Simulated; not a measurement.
## Pressure series in GaCuSe2

The reference is GaCuSe2 in the chalcopyrite structure (space group I-42d, No. 122).

```yaml
crystal:
  lattice:
    - [-2.80390, 2.80390, 5.54824]
    - [2.80390, -2.80390, 5.54824]
    - [2.80390, 2.80390, -5.54824]
  atoms:
    - { symbol: Cu, position: [0.75000, 0.25000, 0.50000] }
    - { symbol: Cu, position: [0.00000, 0.00000, 0.00000] }
    - { symbol: Ga, position: [0.25000, 0.75000, 0.50000] }
    - { symbol: Ga, position: [0.50000, 0.50000, 0.00000] }
    - { symbol: Se, position: [0.12136, 0.12500, 0.49636] }
    - { symbol: Se, position: [0.62864, 0.62500, 0.50364] }
    - { symbol: Se, position: [0.37500, 0.87864, 0.00364] }
    - { symbol: Se, position: [0.87500, 0.37136, 0.99636] }
```

Cell and atoms are relaxed at each pressure.

All numbers come from r2SCAN, no spin-orbit coupling, earlier PAW set.

```
pressure (GPa)  volume per atom (Å³/atom)
--------------  -------------------------
0                                  21.810
1.8                                21.287
4.2                                20.685
9                                  19.712
18                                      ?
30                                 17.116
45                                 15.991
```

Question: Fit the third-order Birch–Murnaghan form P(V) = (3B₀/2)[(V₀/V)^(7/3) − (V₀/V)^(5/3)]·[1 + (3/4)(B₀′ − 4)((V₀/V)^(2/3) − 1)] (squares taken in P) to the rows shown and predict the withheld row.

Answer: Least squares on the printed values gives V₀ = 21.806 Å³/atom, B₀ = 70.8 GPa, B₀′ = 4.6; this predicts 18.372 Å³/atom, and the run gives 18.372 Å³/atom, in agreement.

Load acts through the strain it causes; cell and atoms are relaxed under it. Stability against distortions was not tested. Competing high-pressure phases were not computed. The final runs are not spin-polarised.
